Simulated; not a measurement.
Data:

```yaml
crystal:
  lattice:
    - [5.00476, 0.00000, 0.00000]
    - [0.00000, 5.21946, 0.00000]
    - [0.00000, 0.00000, 5.03269]
  atoms:
    - { symbol: Hf, position: [0.73252, 0.03301, 0.24144] }
    - { symbol: Hf, position: [0.26748, 0.96699, 0.74144] }
    - { symbol: Hf, position: [0.73252, 0.46699, 0.74144] }
    - { symbol: Hf, position: [0.26748, 0.53301, 0.24144] }
    - { symbol: O, position: [0.92865, 0.36787, 0.37927] }
    - { symbol: O, position: [0.07135, 0.63213, 0.87927] }
    - { symbol: O, position: [0.92865, 0.13213, 0.87927] }
    - { symbol: O, position: [0.07135, 0.86787, 0.37927] }
    - { symbol: O, position: [0.53988, 0.73395, 0.49229] }
    - { symbol: O, position: [0.46012, 0.26605, 0.99229] }
    - { symbol: O, position: [0.53988, 0.76605, 0.99229] }
    - { symbol: O, position: [0.46012, 0.23395, 0.49229] }
```

Space group of this cell: Pca2_1. The cell is taken as given; by r2SCAN its mean pressure is 4.0 GPa.

The numbers are results of r2SCAN (plane waves, PAW), not measurements.

The current runs along the normal of the first two printed vectors; no spin-orbit coupling. Scaled by the factor s: both lengths across the current (ions clamped). Meshes 6×6×6 and 6×6 across the current in all rows.

```csv
s,mean pressure (GPa),slowest mid-gap decay constant κ (1/Å)
0.98,16.6,0.410
1.00,4.0,0.401
1.02,-6.4,?
```

Q: Take the slope of the slowest mid-gap decay constant κ against ln s from the two given rows, extrapolate to s = 1.02, and say what the run there gives.

A: Slope = (0.410 − 0.401) / ln 0.98 = -0.445 1/Å. The line gives 0.401 + (-0.445) × ln 1.02 = 0.392 1/Å. The run gives 0.392 1/Å, as the line does.
